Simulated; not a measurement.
# W: point defects

The parent structure is an 8-atom supercell of W in the bcc (W type) structure (space group Im-3m, No. 229; a = 3.184 Å) at its relaxed geometry.

One neutral defect a cell, atoms relaxed at fixed cell.

Levels (PAW, earlier PAW set): PBE (420 eV, no spin-orbit coupling); PBEsol (420 eV, no spin-orbit coupling).

The base cell above is that of PBE; each level relaxes its own structures. The starting distances in the table are those in the PBEsol cell.

```json
[
 {"case": "Ir on a W site", "largest displacement of a host atom from its site in the perfect cell, PBE": "0.07 Å", "largest displacement of a host atom from its site in the perfect cell, PBEsol": "___"},
 {"case": "Li interstitial (started 1.58 Å from the nearest host atom)", "largest displacement of a host atom from its site in the perfect cell, PBE": "0.36 Å", "largest displacement of a host atom from its site in the perfect cell, PBEsol": "0.35 Å"},
 {"case": "I on a W site", "largest displacement of a host atom from its site in the perfect cell, PBE": "0.07 Å", "largest displacement of a host atom from its site in the perfect cell, PBEsol": "0.06 Å"},
 {"case": "W interstitial (started 1.66 Å from the nearest host atom)", "largest displacement of a host atom from its site in the perfect cell, PBE": "1.66 Å", "largest displacement of a host atom from its site in the perfect cell, PBEsol": "___"}
]
```

Q: Complete the table.

A: 
- Ir on a W site, largest displacement of a host atom from its site in the perfect cell, PBEsol: 0.06 Å
- W interstitial (started 1.66 Å from the nearest host atom), largest displacement of a host atom from its site in the perfect cell, PBEsol: 1.61 Å

The two levels differ by at most about 0.05 Å. Near ties aside, they put the cases in the same order.

In so small a cell the defect repeats every few ångströms: with a foreign atom this is an ordered compound, not a dilute defect. The Ir atom does not stay at the centre of its site: it moves off along a cubic axis, towards four of its eight W neighbours, and by more than any host atom in that cell. With the W interstitial, nine W atoms share the space of eight and host atoms leave their sites altogether, so the large displacement shows a rearranged lattice, not the strain around an isolated interstitial. All final runs are without spin polarisation.
